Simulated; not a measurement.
Al (fcc), {110} plane, cut in the gap of 1.43 Å, slip along 1/2<110>. One fault in a tilted periodic cell of 10 layers (14.289 Å high, held); atoms relax along the normal alone, which with the held height raises the peaks somewhat. Slip vector 2.858 Å long. k-points: Γ-centred 10×14×3 mesh; occupations: Fermi-Dirac, 0.10 eV; spin polarisation not allowed. No spin-orbit coupling.

**Question.** Predict the shape of the fault-energy line (peak, inner minima, steepest slope) from the program with PBE.

**Answer.** 
* **highest fault energy on the line**: 449 mJ/m² at 0.50 of the slip
* **inner minima (faults that can rest on this line)**: none on the points computed
* **steepest rise (ideal shear stress of rigid slip, from neighbouring points)**: 4.9 GPa
* **pressure of the held cell at the peak**: 1.53 GPa
(fraction of slip, γ (mJ/m²)): (0.000, 0); (0.083, 37); (0.167, 128); (0.250, 244); (0.333, 354); (0.417, 426); (0.500, 449); (0.583, 430); (0.667, 366); (0.750, 255); (0.833, 123); (0.917, 11)
